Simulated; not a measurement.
Structures of equal composition on the (0001) surface of wurtzite GaN (Ga plane on top): 2x2 Mg adatom at H3; 2x2 Mg adatom at T4. The slabs share one bottom face, and each structure is named by its start. These are constructed structures in small cells; real faces may alloy, dewet or reconstruct in larger ones, and not all known structures of the face are among them. Slabs of about 14 Å, Fermi-Dirac smearing of 0.025 eV. Bottom of the slabs: H caps. Relaxed from the named starts with such symmetry as they have, on meshes of like density; energies extrapolated to zero smearing; spin only where a row says so; no spin-orbit coupling, no U. Brackets mark spin-polarised runs, whose order is one that fits the cell. Where a second, spin-polarised start was run, the lower counts.

Method: r2SCAN, at the PBE geometry (plane waves to 500 eV, PAW).

Question: Order them by energy per 1x1 cell (lowest first) at the level r2SCAN, at the PBE geometry.

Answer: 2x2 Mg adatom at T4 (0.000 eV [spin, 1.0 μB a cell], a narrow gap of 0.07 eV by band count), 2x2 Mg adatom at H3 (0.022 eV [spin, 1.0 μB a cell], a gap of only 0.016 eV by band count, less than the smearing width)
